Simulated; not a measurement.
A computed series for TiB2: pressure series

The parent structure is TiB₂ (space group P6/mmm, No. 191).

```xyz
3
Lattice="3.0174 0.0000 0.0000 -1.5087 2.6131 0.0000 0.0000 0.0000 3.1851" Properties=species:S:1:pos:R:3 pbc="T T T"
Ti     0.0000     0.0000     0.0000
B      1.5087     0.8710     1.5925
B      0.0000     1.7421     1.5925
```

Cell and atoms are relaxed at each pressure.

Level of theory: PBEsol, no SOC.

Notes on the quantities. enthalpy: H = E + PV relative to the base's energy.

| variant | density | c/a ratio | enthalpy |
|---|---|---|---|
| base | 4.59 g/cm³ | 1.056 | – |
| pressure −2 GPa | 4.56 g/cm³ | 1.057 | -0.10 eV/atom |
| pressure −1 GPa | 4.58 g/cm³ | 1.056 | -0.05 eV/atom |
| pressure 0.9 GPa | 4.61 g/cm³ | 1.055 | +0.05 eV/atom |
| pressure 2.1 GPa | 4.63 g/cm³ | 1.054 | +0.11 eV/atom |
| pressure 4.5 GPa | 4.67 g/cm³ | 1.053 | +0.23 eV/atom |
| pressure 9 GPa | 4.74 g/cm³ | 1.051 | +0.46 eV/atom |
| pressure 15 GPa | 4.84 g/cm³ | 1.049 | +0.76 eV/atom |
| pressure 22.5 GPa | 4.95 g/cm³ | 1.046 | +1.13 eV/atom |
| pressure 30 GPa | 5.05 g/cm³ | 1.043 | +1.49 eV/atom |

The mesh was chosen for an insulator and is coarse for the gapless case. Load acts through the strain it causes; cell and atoms are relaxed under it. Stability against distortions was not tested. Competing high-pressure phases were not computed. All final runs are without spin polarisation.
